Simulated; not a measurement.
The parent structure is NaF in the rock salt structure (space group Fm-3m, No. 225; a = 4.701 Å). Axes: x, y, z lie along the cube axes.

Computed with an electronic-structure code, PBE, PAW, cutoff 420 eV, spin-orbit coupling left out.

Base values:

- Band gap = 6.09 eV
- Electron mass = 0.56 mₑ (at Γ)

Now apply this change: uniaxial strain ε_zz = −2.50 %, all other strain components held at zero, atoms relaxed at fixed cell.

Problem. What happens to the stress, band gap, energy relative to the base and electron mass?

Solution. The stress (xx, yy, zz, yz, xz, xy; compression positive) comes out as (0.58, 0.58, 2.67, 0.00, 0.00, 0.00) GPa; the band gap rises by 0.13 eV to 6.22 eV; the energy goes up by 2.6 meV/atom; the electron mass stays 0.56 mₑ (at Γ).

Masses are band curvatures over ±0.01 Å⁻¹ around the edge. Stability against distortions was not tested.
